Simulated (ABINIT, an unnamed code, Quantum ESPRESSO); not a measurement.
# One structure in several programs: Cs2O2 (Cmcm, 4 atoms in the cell)

Self-consistent single point, without spin polarisation in all programs. The O atoms here form no O–O pairs, so this is not the known peroxide Cs2O2. The O 2p bands are narrow and partly empty, so a magnetic state, which was not tried, may lie lower.

```
Cs2O2
1.0
    2.04872    -6.25749     0.00000
    2.04872     6.25749     0.00000
    0.00000     0.00000     4.47423
Cs O
2 2
Direct
  0.62506   0.37494   0.75000
  0.37494   0.62506   0.25000
  0.88318   0.11682   0.75000
  0.11682   0.88318   0.25000
```

All programs got the same cell, k-point mesh and kind of occupations (in the unnamed code's words: kpoints.mp_grid.grid = 7 7 6; scf.occupations.method = fermi_dirac; scf.occupations.width = 0.1 eV); potentials, basis and cutoffs are each program's usual ones.

| code | model | pressure (GPa) | largest force (eV/Å) | cutoff |
|---|---|---|---|---|
| ABINIT | LDA (PW92), PAW (JTH v2.0 LDA PAW) | -4.91 | 0.101 | 24 Ha |
| Quantum ESPRESSO | LDA (PZ), GBRV 1.5 ultrasoft (LDA) pseudopotentials | -4.77 | 0.104 | 40 Ry |
| unnamed code | LDA (PW92), PAW files made with PBE | -4.84 | 0.103 | default |

Size of the force on each atom (eV/Å): Sizes of forces hide their directions.

| code | Cs1 | Cs2 | O3 | O4 |
|---|---|---|---|---|
| ABINIT | 0.025 | 0.025 | 0.101 | 0.101 |
| Quantum ESPRESSO | 0.023 | 0.023 | 0.104 | 0.104 |
| unnamed code | 0.024 | 0.024 | 0.103 | 0.103 |

No clean gap comes from ABINIT, Quantum ESPRESSO and the unnamed code: levels at the Fermi energy touch, overlap or are partly filled at this smearing.

The spread over the programs that give each value: pressure within 0.14 GPa; largest force within 0.003 eV/Å.

The starting cell comes from a database of computed structures (which also holds hypothetical and non-ambient phases and stackings), without a prior relaxation at this level. Its lattice was rescaled by a random factor within 2.5 % of one. On the unnamed code's run: In the base run, with a pressure of about -5 GPa the cell is away from its equilibrium volume at this level. The run gives no clean gap (levels at the Fermi energy touch, overlap or are partly filled at this smearing), which alone does not show that the compound is a metal.

### Question
Why do the programs differ, and what cannot be compared?

### Answer
Differences of this kind can come from the potentials, where these differ, and from what each basis and cutoff leave unconverged. The zero of total energies and Fermi levels follows the potentials and each program's conventions, so they are not compared here. The unnamed code's pressure is given at a fixed set of plane waves, as the other plane-wave codes print theirs; with its correction for the finite basis it is -4.67 GPa. The same LDA comes in different parametrisations, which differ slightly.

Keys are those of the unnamed code.
